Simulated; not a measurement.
We consider tetragonal perovskite PbTiO3, described by r²SCAN-D4 (plane waves, PAW).

Settings: plane-wave cutoff 560 eV, 10×10×8 k mesh (along the axes of the cell as run), Fermi–Dirac smearing 0.01 eV, no spin polarisation, scalar-relativistic PAW data made under PBE.

Properties against volume:

Shape and atoms are relaxed at each volume.

```tsv
V (Å³/atom)	P (GPa)	direct gap at Γ (eV)	smallest gap on the k mesh (eV)	c (Å)
12.422	2.01	3.587	2.022	4.135
12.680	0.78	3.606	2.067	4.239
12.939	0.00	3.621	2.110	4.355
13.198	-0.72	3.629	2.151	4.469
13.457	-1.58	3.630	2.191	4.573
```

The fundamental gap (2.11 eV at the equilibrium volume, with added k points) lies elsewhere than Γ–Γ.

Spin–orbit coupling is not included; with these elements it can move the gap by several tenths of an eV or more.

The program is a code for electronic structure.
